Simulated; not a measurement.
ZnTe under load (space group I-4m2), PBE with spin-orbit coupling, rigid bands run with an electronic-structure code. Condition of this run: biaxial stress in (001) of 2.1 GPa (compression positive) (the target of the relaxation). Band gap 1.08 eV, N_c = 7.51e17 cm⁻³ and N_v = 3.34e18 cm⁻³ at 300 K, conductivity masses along x (a = (0.00, 2.95, 3.13) Å; b = (2.95, 0.00, 3.13) Å; c = (2.95, 2.95, 0.00) Å) of 0.0986 mₑ (electrons) and 0.253 mₑ (holes). Take k_BT = 0.02585 eV.

Q: Find the intrinsic carrier density and the intrinsic Fermi level.

A: n_i = √(N_c N_v) exp(−E_g/2k_BT) = 1.58e18 × exp(−20.89) = 1.3e9 cm⁻³. The level lies (k_BT/2) ln(N_v/N_c) = 19 meV from mid-gap (positive towards the conduction band). Each 0.1 eV added to the gap lowers n_i by a factor of 6.9.

Q: What thermal injection velocity √(2k_BT/πm) limits a ballistic channel along the direction named?

A: 1.71e7 cm/s for electrons and 1.07e7 cm/s for holes, a ratio of √(m_h/m_e) = 1.60, for dilute carriers.

Rigid bands with the computed gap; masses take one relaxation time for all states. Geometry: cell and atoms relaxed with PBEsol.
